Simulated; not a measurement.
System: 1T (CdI2-type) MgCl2. Method: G0W0@PBEsol (hard PAW, contour deformation).

The same calculation (at the measured cell, 22.682 Å³/atom) with different numerical settings; throughout: k mesh 3×3×2:

```
run  response cutoff (eV)  empty bands  quasiparticle gap on the mesh (eV)  quasiparticle gap at Γ (eV)
---  --------------------  -----------  ----------------------------------  ---------------------------
1                     100          284                               7.909                        7.909
2                     150          521                               8.016                        8.016
3                     200          803                               8.075                        8.075
4                     250         1122                               8.110                        8.110
5                     300         1475                          (withheld)                   (withheld)
```

Question: Some entries are withheld; supply them.

Answer: 
- 5, quasiparticle gap on the mesh (eV): 8.132
- 5, quasiparticle gap at Γ (eV): 8.132

In the column quasiparticle gap on the mesh (eV) the first row differs from the last by -0.223 and the next to last by -0.022.

The last row is no converged limit: other settings stay fixed.

The program is an electronic-structure code.
